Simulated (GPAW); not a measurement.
GPAW 25.7.0, DFT, PBE, plane waves, PAW datasets of gpaw-data 1.0.1: MgCl2 (from the phase in space group 164, mp-570259), 3 atoms. Basis and mesh were picked for this test and aren't claimed converged.

```
Item                                                                    Value
-------------------------------------------  --------------------------------
cell                                         3.64, 3.64, 5.96 Å; 90, 90, 120°
task                                                                      scf
mode.name                                                                  pw
mode.ecut                                                              500 eV
xc                                                                        PBE
k mesh                                                                  6×6×4
kpts.gamma                                                               true
occupations.name                                                  fermi-dirac
occupations.width                                                    0.001 eV
convergence.density (electrons an electron)                             1e-05
maxiter                                                                   150
parallel.kpt                                                                2
parallel.band                                                               1
parallel.domain                                                             1
parallel.sl_auto                                                        false
parallel.augment_grids                                                   true
mixer.backend                                                 pulay (default)
mixer.method                                               separate (default)
mixer.beta                                                     0.05 (default)
mixer.nmaxold                                                     5 (default)
mixer.weight                                                     50 (default)
convergence.eigenstates (eV² an electron)                     4e-08 (default)
convergence.energy (eV an electron)                          0.0005 (default)
k-points after symmetry                                                    76
bands                                                                      16
electrons                                                                  24
plane waves                                                              1762
coarse grid                                                          20*20*32
symmetry operations                                                         2
```

Settings of this run: eigensolver.name = rmm-diis, eigensolver.niter = 1; 2 ranks.

```
iteration  energy (eV)  log10 change of eigenstates  log10 change of density
---------  -----------  ---------------------------  -----------------------
2            -9.974711                        +0.26                    -1.17
3            -9.617086                        +0.21                    -1.22
4            -9.809677                        +0.28                    -1.59
5           -10.057466                        +0.17                    -1.82
6           -10.251893                        +0.12                    -2.01
7           -10.389843                        +0.09                    -2.07
8           -10.551296                        +0.14                    -1.95
9           -10.584313                        +0.10                    -1.70
10          -10.640895                        +0.13                    -1.81
11          -10.657087                        +0.17                    -1.79
12          -10.668095                        +0.24                    -1.86
13          -10.692907                        +0.34                    -1.92
14          -10.646964                        +0.43                    -1.89
15          -10.654751                        +0.55                    -2.50
…                    …                            …                        …
76           97.242463                        +3.01                    -1.39
77           96.593883                        +3.06                    -1.60
78           95.684944                        +3.08                    -1.77
79           94.937407                        +3.10                    -1.79
80           94.391715                        +3.13                    -1.73
81           93.943270                        +3.16                    -1.56
82           93.638786                        +3.16                    -1.52
83           93.434511                        +3.18                    -1.46
…                    …                            …                        …
143          97.561364                        +3.14                    -2.17
144          97.802466                        +3.14                    -2.14
145          98.086282                        +3.14                    -2.19
146          98.366007                        +3.14                    -2.14
147          98.664853                        +3.14                    -2.11
148          98.941048                        +3.14                    -2.14
149          99.249113                        +3.14                    -2.09
150          99.525318                        +3.15                    -2.06
```

It was not converged within maxiter = 150.

Problem. Which change of settings makes this cycle converge?

Solution. One answer among several that fit: eigensolver.name = dav (32 SCF iterations) or eigensolver.niter = 5 (34 SCF iterations), all else kept. With more settings changed, the fewest of all runs of this system: eigensolver.name = dav (default), eigensolver.niter = 2 (default) (23). Counts are of single runs.
